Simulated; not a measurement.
Functionals compared on a constructed model of the (111)A surface of zinc-blende InP, In-terminated, 2x2 Si adatom at T4 (bottom of the slab: 3 H on 4 bottom sites), in the program (plane waves, PAW). The structure was relaxed with PBE; the other rows are single points on it. Cutoff 420 eV (500 eV for r2SCAN).

Slab: 36 atoms, 14.0 Å thick at the start with caps and adatoms; k 3x3x1, smearing 0.025 eV, dipole-corrected; 8 atoms held, the rest relaxed; held to the start's symmetry, so lower structures may exist; spin-polarised, ending with about 0.8 μB a cell, a value that depends on the mesh; orders that need a larger cell were not tried, no spin-orbit, no U. The slab shows no gap on its mesh. In PBE it is, or lies within 0.01 eV a 1x1 cell of, the lowest of the 2 structures of its composition computed so far; subsurface sites and larger cells were not tried. These notes are the PBE run's. r2SCAN: The program's check for a lower electronic state was not made.

```
functional  work function of the top face (eV)  rough cost of the single point
----------  ----------------------------------  ------------------------------
PBE                                       3.99                               –
r2SCAN                                     [?]         roughly 10 core-minutes
```

What belongs in the gaps?


- r2SCAN, work function of the top face (eV): 4.19

The program is a quantum-chemistry and plane-wave code.
